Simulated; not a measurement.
**The (100) surface of silicon, 2 pairs of surface atoms bonded, Ge on the surface atoms and those under them, H on every dangling bond (bottom of the slab: built like the top, H on every dangling bond, free)**

These are PBE (plane waves to 420 eV, PAW) values and carry that method's errors.

Slab: 48 atoms, 15.2 Å thick at the start with caps and adatoms; k 4x4x1, smearing 0.025 eV, dipole-corrected; 8 atoms held, the rest relaxed; held to the start's symmetry, so lower structures may exist; no spin, no spin-orbit, no U. It is one candidate, not shown to be the stable structure of the face.

```
Item                                                                              Value
-----------------------------------------------  --------------------------------------
gap of the slab on its k-mesh                                                   0.73 eV
highest filled level below the top vacuum level                                 4.56 eV
energy released by relaxation                                                   1.71 eV
cost                                             about 21 core-minutes (a rough figure)
```
